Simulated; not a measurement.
```xyz
1
Lattice="11.0000 0.0000 0.0000 0.0000 11.0000 0.0000 0.0000 0.0000 3.2262" Properties=species:S:1:pos:R:3 pbc="T T T"
Cd     5.5000     5.5000     0.0000
```

These are PBE (plane waves to 420 eV, PAW) values and carry that method's errors. Mesh 1×1×112. No spin polarisation. Periodic along z alone, with about 11 Å of vacuum beside it. A hypothetical model. Only distortions within the start's symmetry and period were free. Pairing along the axis is among the distortions not tried.

Tabulate the highest filled and the two lowest empty levels along the axis, from the valence top.


| k (2π/c) | v1 (eV) | c1 (eV) | c2 (eV) |
|---|---|---|---|
| 0.000 | -3.48 | 1.36 | 1.36 |
| 0.042 | -3.46 | 1.39 | 1.39 |
| 0.083 | -3.38 | 1.47 | 1.47 |
| 0.125 | -3.26 | 1.61 | 1.61 |
| 0.167 | -3.09 | 1.81 | 1.81 |
| 0.208 | -2.87 | 2.05 | 2.05 |
| 0.250 | -2.58 | 2.35 | 2.35 |
| 0.292 | -2.25 | – | – |
| 0.333 | -1.85 | – | – |
| 0.375 | -1.39 | – | – |
| 0.417 | -0.88 | 2.02 | – |
| 0.458 | -0.34 | 1.31 | – |
| 0.500 | 0.00 | 0.90 | – |
A dash stands for levels within 1 eV of the vacuum level or above it.
